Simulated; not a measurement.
Where the default PAW files enter, the runs use the earlier of the program's two default sets.

Input:

```yaml
crystal:
  lattice:
    - [5.13396, 0.00000, 0.00000]
    - [2.56698, 4.44614, 0.00000]
    - [2.56698, 1.48205, 4.60543]
  atoms:
    - { symbol: Li, position: [0.71678, 0.71678, 0.84966] }
    - { symbol: Li, position: [0.21678, 0.21678, 0.34966] }
    - { symbol: Ta, position: [0.00054, 0.00054, 0.99837] }
    - { symbol: Ta, position: [0.50054, 0.50054, 0.49837] }
    - { symbol: O, position: [0.13327, 0.38569, 0.70551] }
    - { symbol: O, position: [0.38569, 0.77553, 0.70551] }
    - { symbol: O, position: [0.77553, 0.13327, 0.70551] }
    - { symbol: O, position: [0.27553, 0.88569, 0.20551] }
    - { symbol: O, position: [0.63327, 0.27553, 0.20551] }
    - { symbol: O, position: [0.88569, 0.63327, 0.20551] }
```

Space group of this cell: R3c. The cell is taken as given; by PBEsol its mean pressure is -1.4 GPa.

The numbers are results of PBEsol (plane waves, PAW), not measurements.

The current runs along the normal of the first two printed vectors; no spin-orbit coupling. Scaled by the factor s: all lengths (ions clamped). Meshes 8×8×8 and 12×12 across the current in all rows.

| s | mean pressure (GPa) | band gap (eV) |
|---|---|---|
| 0.98 | 14.4 | ? |
| 1.00 | -1.4 | 3.84 |
| 1.02 | -13.3 | 3.58 |

Take the slope of the band gap against ln s from the two given rows, extrapolate to s = 0.98, and say what the run there gives.

Slope = (3.58 − 3.84) / ln 1.02 = -13.1 eV. The line gives 3.84 + (-13.1) × ln 0.98 = 4.10 eV. The run gives 4.10 eV too: to the digits shown, the gap is linear in ln s over this range.
